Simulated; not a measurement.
**A computed series for SiO2: response to strain**

Consider SiO$_{2}$ (space group P3_221, No. 154).

```yaml
crystal:
  lattice:
    - [4.94899, 0.00000, 0.00000]
    - [-2.47450, 4.28595, 0.00000]
    - [0.00000, 0.00000, 5.44148]
  atoms:
    - { symbol: Si, position: [0.00000, 0.47043, 0.33333] }
    - { symbol: Si, position: [0.52957, 0.52957, 0.00000] }
    - { symbol: Si, position: [0.47043, 0.00000, 0.66667] }
    - { symbol: O, position: [0.26679, 0.41257, 0.21435] }
    - { symbol: O, position: [0.58743, 0.85422, 0.88102] }
    - { symbol: O, position: [0.73321, 0.14578, 0.45231] }
    - { symbol: O, position: [0.85422, 0.58743, 0.11898] }
    - { symbol: O, position: [0.41257, 0.26679, 0.78565] }
    - { symbol: O, position: [0.14578, 0.73321, 0.54769] }
```

Strains are applied to the cell and any free atomic positions relax.

The values are results of PBEsol, spin-orbit coupling left out, not measurements.

Notes on the quantities. energy relative to the base: free energy F; pressure: mean of the normal stresses, compression positive.

```tsv
change	energy relative to the base	pressure	electron mass
base	0 meV/atom	0.01 GPa	0.50 mₑ (at Γ)
isotropic strain −3.00 %	[?]	[?]	0.48 mₑ (at Γ)
isotropic strain −2.25 %	+6.6 meV/atom	2.70 GPa	0.48 mₑ (at Γ)
isotropic strain −1.50 %	+2.9 meV/atom	1.68 GPa	0.49 mₑ (at Γ)
isotropic strain −0.75 %	+0.7 meV/atom	0.79 GPa	0.49 mₑ (at Γ)
```

**Question.** Complete the table.

**Answer.** 
- isotropic strain −3.00 %, energy relative to the base: +12 meV/atom
- isotropic strain −3.00 %, pressure: 3.88 GPa

The levels and masses belong to the bands next to the band gap. Masses are band curvatures over ±0.01 Å⁻¹ around the edge. No phonon test of stability was made.
